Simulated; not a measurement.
TlBiS2: energy against strain

TlBiS2 (R-3m, 26.133 Å³/atom and stress up to 0.01 GPa in the relaxed cell, c along z) under a strain ε along a direction in the basal plane (axis x), the other axes held. PBEsol in a plane-wave DFT program (PAW, default set), 420 eV, 9×9×9 Γ-centred mesh, Fermi-Dirac smearing 0.05 eV; ions are relaxed, or left where forces stay under 0.02 eV/Å, within the symmetry of each cell.

Here s stands for strain and y for E less E0.

```
strain (%)  E less E0 (meV/atom)
----------  --------------------
-3.00                          ?
-1.20                       1.04
-0.60                       0.26
0.00                        0.00
0.60                        0.26
1.20                        1.01
```

The 5 complete rows are fitted with a parabola, y against s. Least squares gives y = 0.003 - 0.0100·s + 0.7103·s². Residuals (row less fit): 0.002, -0.005, -0.003, 0.007, -0.004; standard error 0.007 (degrees of freedom: 2). Twice the quadratic coefficient over the volume, 2 × 0.7103 meV × 10⁴ × 0.1602 / 26.133 Å³, is the elastic constant C11 = 87.1 ± 0.7 GPa (± standard error of the fit, which holds the terms cut off).

Task: Estimate the missing y (s = -3.00); what did the run itself give?

Result: y = 0.003 - 0.0100 × (-3.0) + 0.7103 × (-3.0)² = 6.426 meV/atom. The calculation gives 6.71 meV/atom, 0.284 meV/atom above the prediction (4.2 % of the range of y in the table). The row lies outside the fitted rows, so this is an extrapolation. From the scatter of the fitted rows alone, a prediction at this place has a standard error of 0.046 meV/atom, so the miss is 6.2 times that.

A polynomial of degree 3 through the 10 other runs of the series gives 6.71 there, so most of the miss is curvature that the fit leaves out. This level leaves no gap over 0.05 eV at strain -3.00 %. The start is a measured cell from the literature; how it stands against other phases or cation orders wasn't checked. Spin-orbit coupling is left out, which can shift these values for the heavy elements here. Rows are the converged runs of the series near zero and its far end, less any whose ions stayed unrelaxed beside relaxed ones; series whose fitted rows scatter by over a few per cent of the range, as at a crossing or softening among them, aren't shown in this form. Most that stay on the fit to the last digits aren't either.
